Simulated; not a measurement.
Base system: SnO2 in the rutile structure (space group P4_2/mnm, No. 136; a = 4.769 Å, c = 3.212 Å).

Modification: full substitution Sn → Cd, then cell and atoms are relaxed.

Levels (PAW): PBEsol (420 eV, spin-orbit coupling left out); r2SCAN (500 eV, without spin-orbit coupling).

The geometry is relaxed with PBEsol.

| Property | Result |
|---|---|
| PBEsol pressure | 0.0 GPa |

**Question.** How does going to r2SCAN change the pressure?

**Answer.** The pressure goes from zero to 0.8 GPa.

Single points use the geometry relaxed with PBEsol. Their cutoffs differ, which shifts pressures a little. No phonon test of stability was made. As relaxed here, CdO2 is a hypothetical phase, not in the database extracts checked. The final runs are not spin-polarised.
